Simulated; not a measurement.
The structure below was relaxed with the program, PBEsol, PAW, cutoff 420 eV, no SOC, at pressure −1 GPa.

```yaml
crystal:
  lattice:
    - [-2.54782, 2.54782, 2.54782]
    - [2.54782, -2.54782, 2.54782]
    - [2.54782, 2.54782, -2.54782]
  atoms:
    - { symbol: Ba, position: [0.00000, 0.00000, 0.00000] }
```

Question: Find the space group and the Wyckoff positions.

Answer: Space group Im-3m (No. 229); a = 5.0956 Å, b = 5.0956 Å, c = 5.0956 Å, α = 90.00°, β = 90.00°, γ = 90.00°

| atom | site | symmetry | x | y | z |
|---|---|---|---|---|---|
| Ba | 2a | m-3m | 0.0000 | 0.0000 | 0.0000 |

Question: Describe the coordination.

Answer: The crystal has 2 atoms in its conventional cell. Cell: a = b = c = 5.0956 Å, α = β = γ = 90.00°. Ba is coordinated by 8 Ba at 4.413 Å and 6 Ba at 5.096 Å. (Neighbours: up to the widest gap in distance over summed covalent radii, below 1.35, at either atom.)

Load acts through the strain it causes; cell and atoms are relaxed under it. Whether these cells are dynamically stable was not tested. The cell was made from Ba in the bcc (W type) structure (space group Im-3m, No. 229) by this change: pressure −1 GPa.
